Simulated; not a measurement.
We consider P3N5 (C2/c, No. 15; cell taken from a computed entry), described by HSE06 (PAW).

Run with plane-wave cutoff 500 eV, 6×6×4 k mesh (along the axes of the cell as run), gaussian smearing 0.02 eV, scalar-relativistic PAW data made under PBE.

Cell (relaxed with r²SCAN):

```
N5P3
1.0
    4.06597    -2.93129     0.00135
    4.06597     2.93129     0.00135
   -3.98922     0.00000     8.27125
P N
6 10
Direct
  0.48255   0.51745   0.25000
  0.51745   0.48255   0.75000
  0.92994   0.33805   0.55513
  0.07006   0.66195   0.44487
  0.66195   0.07006   0.94487
  0.33805   0.92994   0.05513
  0.21058   0.49983   0.59988
  0.78942   0.50017   0.40012
  0.50017   0.78942   0.90012
  0.49983   0.21058   0.09988
  0.49266   0.77031   0.19140
  0.50734   0.22969   0.80860
  0.22969   0.50734   0.30860
  0.77031   0.49266   0.69140
  0.00000   0.00000   0.50000
  0.00000   0.00000   0.00000
```

Problem. What does this level give for the band gap?

Solution. 
- band gap = 5.06 eV (on the SCF k mesh)

Measured, for comparison: band gap 5.87 ± 0.2 eV (temperature not stated, not corrected to a static lattice, soft X-ray emission and absorption; as tabulated in Tolhurst et al. (2016), doi:10.1002/chem.201601149). Computed (rounded) less measured: band gap -0.81 eV.

Note: cell and atoms aren't relaxed at this level (largest force component 0.10 eV/Å, pressure -0.9 GPa).

The computed numbers hold no vibrational or temperature effects.

Computing time: about 21 core-minutes (a rough figure).
